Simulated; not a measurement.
Seebeck coefficient (μV/K, mean over directions) of n-type ZnSe (F-43m) against carrier density, PBEsol with spin-orbit coupling, rigid bands. Computed gap 1.11 eV; densities at which minority carriers matter at this gap, or further valleys turn the trend, are left out. Conductivity mass 0.100 mₑ (harmonic mean over directions), N_c = 7.3e17 cm⁻³ at 300 K.

```csv
electron density,300 K,500 K
1e16 cm⁻³,-584,-654
1e17 cm⁻³,-386,?
1e18 cm⁻³,-198,-263
3e18 cm⁻³,-123,-178
1e19 cm⁻³,-64,-103
3e19 cm⁻³,?,-58
1e20 cm⁻³,?,-32
3e20 cm⁻³,-12,-20
```

Task: Some entries are withheld; supply them.

Result: 
- 1e17 cm⁻³, 500 K: -456
- 3e19 cm⁻³, 300 K: -35
- 1e20 cm⁻³, 300 K: -19

Rigid bands with a gap fixed in temperature, one relaxation time for all states, no polarons or phonon drag, and whether or not such doping can be reached.
